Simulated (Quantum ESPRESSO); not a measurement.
A self-consistent single point of a (111) slab of Li2O (cut from a parent of space group no. 225; 6 atoms in the cell) with Quantum ESPRESSO.

Computed with LDA (PW92), PseudoDojo standard norm-conserving (LDA) pseudopotentials (plane waves; Quantum ESPRESSO).

The change in words: vacuum of 5 angstrom (first run: 14 Å). Reference geometry:
```yaml
crystal:
  lattice:
    - [3.25050, 0.00000, 0.00000]
    - [-1.62525, 2.81501, 0.00000]
    - [0.00000, 0.00000, 17.98101]
  atoms:
    - { symbol: Li, position: [0.66667, 0.33333, 0.38930] }
    - { symbol: Li, position: [0.00000, 0.00000, 0.46310] }
    - { symbol: Li, position: [0.33333, 0.66667, 0.53690] }
    - { symbol: Li, position: [0.66667, 0.33333, 0.61070] }
    - { symbol: O, position: [0.33333, 0.66667, 0.42620] }
    - { symbol: O, position: [0.00000, 0.00000, 0.57380] }
```

Reference input (self-consistent single point, DFT, LDA (PW92), plane waves, PseudoDojo standard norm-conserving (LDA) pseudopotentials): ecutwfc = 85 Ry; occupations = smearing; smearing = fd; degauss = 0.00147 Ry; mixing_mode = local-TF; potentials = {Li: Li.upf, O: O.upf}; K_POINTS = automatic 4 4 1 0 0 0; conv_thr = 1e-10 Ry; mixing_beta = 0.2. This run's input differs from it in these lines:

```diff
@@ -11,3 +11,3 @@
     celldm(1) = 6.1425531959,
-    celldm(3) = 5.531770066853,
+    celldm(3) = 2.762959021295,
     nat = 6,
@@ -28,8 +28,8 @@
 ATOMIC_POSITIONS bohr
-Li    3.0712765979    1.7732023706   13.2280994079
-Li    0.0000000000    0.0000000000   15.7357297911
-Li    6.1425531959    3.5464047412   18.2434621119
-Li    3.0712765979    1.7732023706   20.7510924952
-O     6.1425531959    3.5464047412   14.4819315891
-O     6.1425531959    0.0000000000   19.4972603140
+Li    3.0712765979    1.7732023706    4.7243227430
+Li    0.0000000000    0.0000000000    7.2319478932
+Li    6.1425531959    3.5464047412    9.7396748732
+Li    3.0712765979    1.7732023706   12.2473000234
+O     6.1425531959    3.5464047412    5.9781522897
+O     0.0000000000    0.0000000000   10.9934704766
 K_POINTS automatic
```

Log, with long lists cut:

```
     Self-consistent Calculation

     iteration #  1     ecut=    85.00 Ry     beta= 0.20

     total energy              =    -123.76596689 Ry
     estimated scf accuracy    <       1.39330565 Ry

     iteration #  2     ecut=    85.00 Ry     beta= 0.20

     total energy              =    -123.47281420 Ry
     estimated scf accuracy    <       0.91518562 Ry

     iteration #  3     ecut=    85.00 Ry     beta= 0.20

     total energy              =    -123.46993767 Ry
     estimated scf accuracy    <       0.28737149 Ry

   [... 13 blocks of this kind left out ...]

     iteration # 17     ecut=    85.00 Ry     beta= 0.20

     total energy              =    -123.43739224 Ry
     estimated scf accuracy    <          6.6E-10 Ry

     iteration # 18     ecut=    85.00 Ry     beta= 0.20
     End of self-consistent calculation

     the Fermi energy is     1.4558 ev

!    total energy              =    -123.43739224 Ry
     estimated scf accuracy    <          8.4E-11 Ry
     smearing contrib. (-TS)   =      -0.00000000 Ry
     internal energy E=F+TS    =    -123.43739224 Ry

     convergence has been achieved in  18 iterations

     Forces acting on atoms (cartesian axes, Ry/au):

     atom    1 type  1   force =     0.00000000    0.00000000    0.01434204
     atom    2 type  1   force =     0.00000000    0.00000000    0.00017751
     atom    3 type  1   force =     0.00000000   -0.00000000   -0.00017751
     atom    4 type  1   force =     0.00000000    0.00000000   -0.01434204
     atom    5 type  2   force =     0.00000000   -0.00000000   -0.00292899
     atom    6 type  2   force =     0.00000000    0.00000000    0.00292899

     Total force =     0.020703     Total SCF correction =     0.000004

          total   stress  (Ry/bohr**3)                   (kbar)     P=      -56.06
  -0.00049132   0.00000000   0.00000000          -72.28        0.00        0.00
   0.00000000  -0.00049132   0.00000000            0.00      -72.28        0.00
   0.00000000   0.00000000  -0.00016066            0.00        0.00      -23.63

   JOB DONE.
```

The run converged in 18 iterations. Against the reference run the free energy goes up by 1.9 meV/atom, the largest force goes from 0.352 to 0.369 eV/Å and the gap on the mesh goes from 2.775 to 2.227 eV.

The starting cell has typed, rounded lattice constants, without a prior relaxation at this level. The slab is cut from that crystal, and its faces are unrelaxed. Its lattice was rescaled by up to half a per cent. Spin polarisation is off, though cut faces can carry moments; a gap of a slab can lie between surface states.
